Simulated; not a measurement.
Starting structure for the (110) surface of zinc-blende GaAs in its 1x1 cell (cut with top plane As + Ga, bottom plane As + Ga), outermost plane spacing 2.03 Å in the ideal cut.

```
CELL_PARAMETERS angstrom
      4.06279     0.00000     0.00000
      0.00000     5.74565     0.00000
      0.00000     0.00000    22.50000
ATOMIC_POSITIONS crystal
  As 0.00000 0.75000 0.36457
  Ga 0.50000 0.50000 0.36457
  As 0.50000 0.25000 0.45486
  Ga 0.00000 0.00000 0.45486
  As 0.00000 0.75000 0.54514
  Ga 0.50000 0.50000 0.54514
  As 0.50000 0.25000 0.63543
  Ga 0.00000 0.00000 0.63543
```

Level of theory: PBE (plane waves to 420 eV, PAW).

Model: 8-atom slab, As4Ga4, 6.1 Å thick at the start (thin: gaps and levels are the slab's own), 6x5x1 mesh, Fermi-Dirac 0.025 eV, dipole correction, all atoms relaxed; held to the start's symmetry, so lower structures may exist; no spin, no spin-orbit, no U.

**Question.** Which atoms move most when this structure relaxes, how far, and what energy is gained?

**Answer.** the energy falls by 1.24 eV. Moves over a fifth of the largest (Å, atoms counted from 1):

| atom | Δx | Δy | Δz |
|---|---|---|---|
| Ga2 | 0.00 | 0.27 | 0.48 |
| Ga8 | 0.00 | 0.27 | -0.48 |
| As1 | 0.00 | 0.02 | -0.25 |
| As7 | 0.00 | 0.02 | 0.25 |
| Ga4 | 0.00 | -0.15 | -0.13 |
| Ga6 | 0.00 | -0.15 | 0.13 |
| As3 | 0.00 | -0.14 | 0.06 |
| As5 | 0.00 | -0.14 | -0.06 |

Path of the relaxation:

| step | E − E_final (eV) |
|---|---|
| 1 | 1.238 |
| 2 | 0.441 |
| 3 | 0.081 |
| 4 | 0.007 |
| 5 | 0.000 |
| 6 | 0.000 |
